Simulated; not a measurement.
**Ti on the Si site (TiSi2 (Fddd) host)**

Computed with PBE, PAW (plane waves to 420 eV). Cell and caveats: 48-site cell; 4×5×4 shifted k-points; start: the Si site; no Hubbard U; not converged in cell size; the relaxation kept the symmetry of the starting site; flagged in the runs: a host that isn't quite at rest in this cell.

Neighbours after relaxation, in Å: of the Ti atom: Si 2.60, Si 2.60, Ti 2.62, Ti 2.62, Si 2.71, Si 2.71, Si 2.75, Ti 2.80 (the shell may go on).

Formation energies E_f are those of the neutral cell. Chemical conditions: Si-rich (Δμ(Si) = 0.00 eV, Δμ(Ti) = -1.68 eV; only phases computed here count, gases as isolated molecules at 0 K); Ti-rich (Δμ(Si) = -0.13 eV, Δμ(Ti) = -1.42 eV, bounded by TiSi (Pnma); only phases computed here count, gases as isolated molecules at 0 K). Reference phases: Si: silicon, Ti: hcp Ti.

```json
[
 {"charge": "0", "moment (μB)": "not spin-polarised", "largest move off a lattice site (Å)": "0.16", "E_f, Si-rich (eV)": "2.58", "E_f, Ti-rich (eV)": "2.20"}
]
```

Flagged in the runs: a host that isn't quite at rest in this cell.

All states together cost about 21 core-minutes (a rough figure).
